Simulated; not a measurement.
Step 2 of the relaxation of C interstitial in 2H silicon carbide, charge +2: positions (Å) and forces (eV/Å). Computed with PBE, PAW (plane waves to 420 eV). 2×2×2 shifted k-points, no spin polarisation. The relaxation began from the geometry relaxed at the charge before, with small random moves. Other starts of this defect can end lower.

```
97
Lattice="9.2765 0.0000 0.0000 0.0000 10.7116 0.0000 0.0000 0.0000 10.1479" Properties=species:S:1:pos:R:3:forces:R:3 pbc="T T T"
Si    -0.1022     1.7197    -0.2749    0.3988   -0.0089   -1.2613
Si     0.0732     3.8305     2.6695   -0.2900    0.9086    0.3553
Si     1.7836     0.8147     2.6720    0.5569   -1.0357    0.1578
Si     1.5519     4.4546    -0.0124   -0.0764    0.0942   -0.1030
C      0.4999     2.0871     2.3253   -1.1907   -0.7653   -0.9997
C      0.0048     3.6000     4.5265   -0.0462   -0.1215   -0.2329
C      1.6006     0.8539     4.5301   -0.5960    0.1006   -0.4080
C      1.6113     4.5231     1.8971   -0.0627   -0.3245   -0.0045
Si     0.0053     1.7711     5.0795   -0.0730   -0.0342    0.0164
Si    -0.0118     3.5661     7.5927    0.0416    0.0982   -0.1278
Si     1.5428     0.8619     7.5845    0.0354   -0.0161   -0.2427
Si     1.5767     4.4698     5.1135    0.0263    0.1001   -0.0191
C     -0.0224     1.7648     6.9878    0.0358   -0.0828   -0.2184
C     -0.0130     3.5591     9.5072   -0.0085   -0.2659    0.1752
C      1.5433     0.8708     9.4821   -0.6095   -0.1398    0.4001
C      1.5507     4.4518     7.0010   -0.0783   -0.0306    0.0105
Si    -0.0155     7.1124    -0.0003    0.0218    0.3276   -0.1588
Si    -0.0074     8.9069     2.5309   -0.0308   -0.0289    0.2883
Si     1.5719     6.2869     2.5480   -0.1664    0.3307   -0.0732
Si     1.5317     9.7929    -0.0128    0.0520    0.0703   -0.0702
C     -0.0127     7.1396     1.9014    0.4117   -0.1858    0.0456
C      0.0040     8.9113     4.4307   -0.0700   -0.0196    0.0685
C      1.5499     6.2395     4.4466    0.0426   -0.0139    0.0238
C      1.5209     9.8171     1.9087    0.4318    0.3504    0.0500
Si    -0.0008     7.1219     5.0802   -0.0633    0.0983   -0.0593
Si    -0.0127     8.9033     7.6029   -0.0198   -0.0614   -0.0589
Si     1.5410     6.2427     7.6141    0.0054   -0.0307    0.0406
Si     1.5498     9.7691     5.0945    0.0105   -0.2395    0.0663
C     -0.0054     7.1201     6.9826   -0.0469    0.0398   -0.0529
C     -0.0250     8.9177     9.5082    0.3123   -0.3353    0.1025
C      1.5302     6.2386     9.5177    0.0706   -0.1308    0.0041
C      1.5363     9.7859     6.9849    0.0110    0.0750    0.0184
Si     3.0723     1.7604    -0.0366    0.1983    0.3199    0.2088
Si     3.1343     3.5850     2.5462   -0.0169   -0.1076    0.0419
Si     4.6487     0.8637     2.5329   -0.0112   -0.0737    0.0608
Si     4.6338     4.4462    -0.0049    0.0850    0.0377   -0.0695
C      3.1430     1.7855     1.8895   -0.0271    0.2314   -0.1586
C      3.0923     3.5563     4.4505    0.0043   -0.0883   -0.0932
C      4.6414     0.8770     4.4307   -0.0502   -0.0081   -0.0181
C      4.6651     4.4531     1.8981    0.0314   -0.0498    0.0881
Si     3.1141     1.7792     5.1023    0.4155    0.2585    0.1049
Si     3.0921     3.5583     7.6173    0.0667    0.0030   -0.0188
Si     4.6228     0.8637     7.5913    0.0876    0.0400    0.0631
Si     4.6421     4.4513     5.0740   -0.0248    0.0381    0.0395
C      3.0870     1.7714     6.9896   -0.0679    0.0394    0.0068
C      3.0869     3.5580     9.5209   -0.0242   -0.2146    0.0808
C      4.6081     0.8654     9.5010   -0.1918   -0.1056   -0.1704
C      4.6322     4.4443     6.9757    0.0157   -0.0122    0.0382
Si     3.0871     7.1233    -0.0115   -0.0264   -0.0420   -0.0095
Si     3.1037     8.8989     2.5505   -0.0923    0.1788   -0.3669
Si     4.6423     6.2350     2.5334   -0.0162   -0.0753    0.0726
Si     4.6239     9.7929    -0.0196   -0.0718   -0.0641    0.0082
C      3.1068     7.1441     1.8956   -0.0257   -0.0647    0.0125
C      3.0958     8.9059     4.4335   -0.0339    0.0088    0.2253
C      4.6353     6.2297     4.4381    0.0275   -0.0197   -0.0544
C      4.6386     9.8069     1.8913   -0.1012   -0.0678    0.0373
Si     3.1020     7.1232     5.0804   -0.0650    0.0155   -0.0008
Si     3.0869     8.9039     7.6149   -0.0133   -0.1184   -0.2547
Si     4.6301     6.2290     7.6059    0.0153   -0.0439   -0.0303
Si     4.6395     9.7969     5.0616   -0.0434    0.0125    0.1196
C      3.0875     7.1203     6.9806   -0.0027    0.1012   -0.0148
C      3.0791     8.8995     9.5029   -0.1078    0.1901    0.3281
C      4.6245     6.2240     9.5080   -0.0140   -0.0783    0.0528
C      4.6226     9.7982     6.9676    0.0297    0.0139   -0.1057
Si     6.1326     1.7489    -0.0550    0.2693    0.3283    0.1604
Si     6.2073     3.5579     2.5379   -0.1256    0.2840    0.1311
Si     7.5227     0.7155     2.5545   -0.3430    0.3783    0.2571
Si     7.7207     4.4479    -0.0086    0.0240    0.0682   -0.0263
C      6.1538     1.7883     1.8770    0.2451   -0.3438   -0.1943
C      6.1887     3.5589     4.4384    0.0405   -0.0789   -0.0677
C      7.7277     0.8600     4.4149    0.1412    0.2834   -0.0156
C      7.7580     4.4509     1.9106    0.1365   -0.1310   -0.0084
Si     6.1724     1.7797     5.0610    0.0377    0.0151    0.0201
Si     6.1755     3.5547     7.6026   -0.0635    0.0219    0.0301
Si     7.6815     0.8448     7.5323   -0.0813    0.0113    0.0584
Si     7.7026     4.4720     5.1015    0.0094    0.0514    0.0295
C      6.1587     1.7742     6.9511    0.0361   -0.0689   -0.0052
C      6.1814     3.5498     9.5116   -0.1109   -0.1590    0.0755
C      7.6302     0.8092     9.4148    0.1784    0.4106   -0.1100
C      7.7163     4.4528     6.9925    0.0075    0.0162   -0.0331
Si     6.1663     7.1095    -0.0191   -0.0097    0.0602    0.0492
Si     6.1648     8.8817     2.5240   -0.5497   -0.5364    0.0834
Si     7.7281     6.2534     2.5319   -0.1968    0.0152    0.1655
Si     7.7063     9.7730    -0.0555   -0.5210   -0.2708    0.2155
C      6.1772     7.1032     1.8889    0.0445    0.2415    0.0063
C      6.1755     8.9024     4.4183    0.0867    0.0877    0.1285
C      7.7255     6.2396     4.4394    0.0783   -0.0357   -0.0318
C      7.6883     9.7336     1.8861    0.4321    0.1847   -0.5635
Si     6.1772     7.1237     5.0653   -0.0095   -0.0262    0.0714
Si     6.1607     8.8978     7.5884    0.0637   -0.0722   -0.0088
Si     7.7176     6.2420     7.6099    0.0558   -0.0703    0.0134
Si     7.7248     9.7836     5.0614    0.0482   -0.2951   -0.0677
C      6.1741     7.1148     6.9690   -0.0325    0.1049   -0.0233
C      6.1465     8.8863     9.4898    0.3203    0.1086    0.1326
C      7.7200     6.2321     9.5143   -0.0243   -0.1332    0.0283
C      7.7173     9.7780     6.9451   -0.0584    0.0360    0.0719
C     -0.3682     1.5204     1.5398    0.8842    0.5354    1.4709
```

The cell's energy here lies 0.22 eV above the relaxed end, reached after 7 steps.
